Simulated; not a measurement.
# Defect calculation: V_Mo+Zn_Mo in bcc Mo

Calculation: PBE, PAW (plane waves to 420 eV). Set-up: 54-site cell; 4×4×4 shifted k-points; start: the Mo site; Mo 2.74 Å away; finite-size errors of tenths of an eV; the relaxation kept the symmetry of the starting site; relaxed from one start, so a lower configuration may exist.

Neighbours after relaxation, in Å: of the emptied site: Zn 2.54; of the Zn atom: Mo 2.73, Mo 2.73, Mo 2.73, Mo 2.81, Mo 2.81, Mo 2.81.

Formation energies E_f are those of the neutral cell. Chemical conditions: host crystal and elements as references (Δμ(Mo) = 0.00 eV, Δμ(Zn) = 0.00 eV; Zn taken from its element, since no compound that bounds it was computed at this level; only phases computed here count, gases as isolated molecules at 0 K). Reference phases: Mo: bcc Mo, Zn: hcp Zn.

The name describes the start; the neighbours show where the atoms ended.

| charge | moment (μB) | point group | largest move off a lattice site (Å) | E_f, host crystal and elements as references (eV) |
|---|---|---|---|---|
| 0 | not spin-polarised | C3v | 0.19 | 3.23 |

Point groups are those of the whole cell at tolerances of 0.03 and 0.1 Å ("near" where only the looser one holds); none is given for unsettled states.

All states together cost about 40 core-minutes (a rough figure).
